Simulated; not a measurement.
K₂PtCl₆ (model structure, started from the K2PtCl6 type, Fm-3m, No. 225, 9 atoms in the cell) was calculated with PBEsol (PAW).

Run with plane-wave cutoff 520 eV, 6×6×6 k mesh, Fermi–Dirac smearing 0.01 eV, scalar-relativistic PAW data made under PBE.

Cell (relaxed at this level):

```cif
data_Cl6K2Pt
_chemical_formula_sum 'K2 Pt1 Cl6'
_space_group_name_H-M_alt 'P 1'
_space_group_IT_number 1
_cell_length_a 6.87549
_cell_length_b 6.87549
_cell_length_c 6.87549
_cell_angle_alpha 60.000
_cell_angle_beta 60.000
_cell_angle_gamma 60.000
loop_
_space_group_symop_operation_xyz
  'x, y, z'
loop_
_atom_site_label
_atom_site_type_symbol
_atom_site_fract_x
_atom_site_fract_y
_atom_site_fract_z
_atom_site_occupancy
K1 K 0.25000 0.25000 0.25000 1
K2 K 0.75000 0.75000 0.75000 1
Pt1 Pt 0.00000 0.00000 0.00000 1
Cl1 Cl 0.76168 0.23832 0.23832 1
Cl2 Cl 0.23832 0.76168 0.76168 1
Cl3 Cl 0.23832 0.76168 0.23832 1
Cl4 Cl 0.76168 0.23832 0.76168 1
Cl5 Cl 0.23832 0.23832 0.76168 1
Cl6 Cl 0.76168 0.76168 0.23832 1
```

### Question
Give the computed band gap and Γ–Γ gap.

### Answer

band gap: 1.69 eV
Γ–Γ gap: 2.99 eV

Note: the relaxation could raise the start's symmetry but not lower it, so the cell can be a saddle point.

Spin–orbit coupling is not included.

Computed values are for the static lattice.

A model structure was made by putting elements into a prototype or built by hand; it is no filed structure, need not be a known phase, and can be a saddle point held by its symmetry.

The program is an electronic-structure code.
